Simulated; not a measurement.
# How far PBE and r2SCAN part for La2O3, pressure 4.5 GPa

The reference is La2O3 (space group P-3m1, No. 164; a = 3.940 Å, c = 6.188 Å).

(Cell as relaxed with PBE.)

Levels (PAW): PBE (420 eV, spin-orbit coupling left out); r2SCAN (500 eV, scalar-relativistic without spin-orbit coupling).

Each level relaxes its own structure.

```tsv
base	PBE	r2SCAN
volume per atom	16.64 Å³	16.43 Å³
lattice parameter a	7.446 bohr	7.437 bohr
band gap	3.83 eV	4.23 eV
```

The change: cell and atoms relaxed at a pressure of 4.5 GPa.

| quantity | PBE | r2SCAN |
|---|---|---|
| mean gap deformation potential ΔEg/Δln V | -0.8 eV | ? |
| shift of the gap caused by the change | +0.03 eV | ? |
| volume per atom | 16.01 Å³ | ? |

Q: Predict the r2SCAN column.

A: 
- mean gap deformation potential ΔEg/Δln V, r2SCAN: -0.1 eV
- shift of the gap caused by the change, r2SCAN: 0.00 eV
- volume per atom, r2SCAN: 15.84 Å³

PBE's mean gap deformation potential ΔEg/Δln V lies 0.7 eV below r2SCAN's; PBE's shift of the gap caused by the change lies 0.03 eV above r2SCAN's; PBE's volume per atom lies 0.17 Å³ above r2SCAN's (1.1 %). Neither level is exact; r2SCAN is the comparison here, not a measurement.

Load acts through the strain it causes; cell and atoms are relaxed under it. Semilocal Kohn–Sham gaps tend to fall short of experiment. Stability against distortions was not tested.
